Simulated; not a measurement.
Take SiO2 (space group P3_221, No. 154) as the base.

SiO2 is modelled in the trigonal space group P3₂21 (No. 154), Pearson symbol hP9. Lattice parameters: a = b = 4.8658 Å, c = 5.3652 Å, α = β = 90.00°, γ = 120.00°. Si on 3a is coordinated by 4 O at 1.608–1.613 Å (tetrahedral). O on 6c is coordinated by 2 Si at 1.608–1.613 Å (bent). (Neighbours: up to the widest gap in distance over summed covalent radii, below 1.35, at either atom.)

Level of theory: LDA/PAW, no spin-orbit coupling.

One change was made to it. Results:

```json
[
 {"quantity": "band gap", "base": "5.83 eV", "after": "6.93 eV"},
 {"quantity": "electron mass", "base": "0.50 mₑ (at Γ)", "after": "0.44 mₑ along c, 0.47 mₑ across (at Γ)"},
 {"quantity": "shortest interatomic distance", "base": "1.608 Å", "after": "1.586 Å"}
]
```

Task: Which change produced these results?
A. pressure 0.9 GPa
B. pressure 2.1 GPa
C. pressure −2 GPa
D. pressure 30 GPa

Result: D, pressure 30 GPa. For comparison, the band gap in the other runs: pressure 0.9 GPa gives 5.91 eV; pressure −2 GPa gives 5.60 eV; pressure 2.1 GPa gives 6.00 eV.

Load acts through the strain it causes; cell and atoms are relaxed under it. Effective masses come from finite differences of ±0.01 Å⁻¹. No phonon test of stability was made. No other phases were tried under pressure.
